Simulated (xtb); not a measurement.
xtb 6.7.1, GFN1-xTB: Cu(amdMe)(fmdH)(dme) (CC1[N](C)[Cu]23([NH]C=[NH]->2)(<-[N]=1C)<-[O](C)CC[O]->3C), charge 0, multiplicity 2, 38 atoms. The geometry is a generated start, not checked to be a minimum at this level.

- method = GFN1-xTB
- --acc = 1 (default)
- --etemp (K) = 300 (default)
- detailed input (--input) = none: ANC optimiser, Lindh (1995) Hessian, microcycle=20, maxdispl=1.0, hlow=0.01 (default)
- basis functions = 114
- valence electrons = 101

Charge 0 and multiplicity 2 are set for this test and not shown to be the ground state. GFN-xTB has no spin term: --uhf 1 sets the occupations alone.

The structure is relaxed from this start with --opt LEVEL for the levels crude, sloppy, loose, lax, normal, tight, vtight, extreme, once each. Up to the end of the extreme run atoms move by at most 1.00 Å along an axis.

What is the loosest level that ends within 1 meV of the extreme run, and how many cycles does it take?

tight: 69 cycles against 94, ending 0.49 meV above.

| level | cycles | energy above the extreme run (meV) | gradient norm (eV/Å) |
|---|---|---|---|
| crude | 6 | 42 | 0.21 |
| sloppy | 11 | 22 | 0.17 |
| loose | 15 | 18 | 0.084 |
| lax | 20 | 15 | 0.12 |
| normal | 58 | 1.6 | 0.024 |
| tight | 69 | 0.49 | 0.013 |
| vtight | 93 | under 0.01 | 0.0045 |
| extreme | 94 | — | 0.0018 |
